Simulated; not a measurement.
The reference is a 16-atom supercell of LiI in the rock salt structure (space group Fm-3m, No. 225) at its relaxed geometry.

```xyz
16
Lattice="0.0000 5.9033 5.9033 5.9033 0.0000 5.9033 5.9033 5.9033 0.0000" Properties=species:S:1:pos:R:3 pbc="T T T"
I      0.0000     0.0000     0.0000
I      2.9516     2.9516     0.0000
I      2.9516     0.0000     2.9516
I      5.9033     2.9516     2.9516
I      0.0000     2.9516     2.9516
I      2.9516     5.9033     2.9516
I      2.9516     2.9516     5.9033
I      5.9033     5.9033     5.9033
Li     2.9516     2.9516     2.9516
Li     5.9033     5.9033     2.9516
Li     5.9033     2.9516     5.9033
Li     8.8549     5.9033     5.9033
Li     2.9516     5.9033     5.9033
Li     5.9033     8.8549     5.9033
Li     5.9033     5.9033     8.8549
Li     8.8549     8.8549     8.8549
```

Method: plane-wave PAW DFT at the PBEsol level (unnamed code 420 eV), without spin-orbit coupling.

Before the change:

| Item | Result |
|---|---|
| Pressure | 0.0 GPa |

It is then changed as follows: a neutral F on a I site, atoms relaxed at fixed cell, starting from a slightly rattled geometry.

Q: What does the calculation give for the shift of the substituted atom off its lattice site after the change?

A: The shift of the substituted atom off its lattice site comes out as 1.01 Å.

Q: Estimate the effect on the largest displacement of a host atom from its site in the perfect cell.

A: The largest displacement of a host atom from its site in the perfect cell is 0.72 Å.

Q: Predict the new pressure.

A: The pressure goes from zero to -0.3 GPa.

Other magnetic orders, which the real material may have, were not ruled out. In so small a cell the defect repeats every few ångströms: this is an ordered compound, not a dilute defect. Starting moments died away, wholly or in part, for F on a I site; another magnetic solution may exist. The defect cell is spin-polarised and ends with 0.0 μB.
